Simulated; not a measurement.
Smallest direct gap on the k points sampled of MgIn2O4 (Imma, No. 74, 14 atoms in the cell; start mp-676338) at several levels of theory

No measured value is used here.

Put these levels in order of the smallest direct gap on the k points sampled that they give for MgIn2O4 (Imma, No. 74, 14 atoms in the cell; start mp-676338), smallest first: HSE06, PBEsol+SOC, dielectric-dependent PBEsol hybrid.

PBEsol+SOC (1.39 eV), HSE06 (2.97 eV), dielectric-dependent PBEsol hybrid (3.32 eV)

Computed values are for a static lattice. Spin–orbit coupling is included only where a level's name says +SOC; with heavier elements it mostly lowers gaps and can invert bands.  The dielectric-dependent PBEsol hybrid took an exact-exchange fraction of 0.221 (1/ε∞ as computed). Values are at the PBEsol cell. Cutoffs and k meshes differ between the levels. The program's density-functional and Hartree–Fock values are scalar-relativistic unless marked +SOC, with PAW data made under PBE.

A start named mp-… is a Materials Project structure, which need not be a measured phase.
